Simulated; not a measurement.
**Ru vacancy + Ir on the Ru site (V_Ru+Ir_Ru) in hcp Ru**

Computed with PBE, PAW (plane waves to 420 eV). Set-up: 48-site cell; 4×4×4 shifted k-points; start: the Ru site; Ru 2.66 Å away; no spin–orbit coupling; not converged in cell size; the relaxation kept the symmetry of the starting site; relaxed from one start, so a lower configuration may exist; flagged in the runs: a host that isn't quite at rest in this cell.

Neighbours after relaxation, in Å: of the emptied site: Ru 2.63, Ir 2.63, Ru 2.63, Ru 2.63, Ru 2.64, Ru 2.64, Ru 2.71, Ru 2.71 (the shell may go on); of the Ir atom: Ru 2.66, Ru 2.66, Ru 2.66, Ru 2.67, Ru 2.67, Ru 2.69, Ru 2.69, Ru 2.72 (the shell may go on).

Formation energies E_f are those of the neutral cell. Chemical conditions: host crystal and elements as references (Δμ(Ru) = 0.00 eV, Δμ(Ir) = 0.00 eV; Ir taken from its element, since no compound that bounds it was computed at this level; only phases computed here count, gases as isolated molecules at 0 K). Reference phases: Ir: fcc Ir, Ru: hcp Ru.

```csv
charge,moment (μB),largest move off a lattice site (Å),"E_f, host crystal and elements as references (eV)"
0,not spin-polarised,0.04,2.45
```

Flagged in the runs: a host that isn't quite at rest in this cell.

All states together cost about 30 core-minutes (a rough figure).
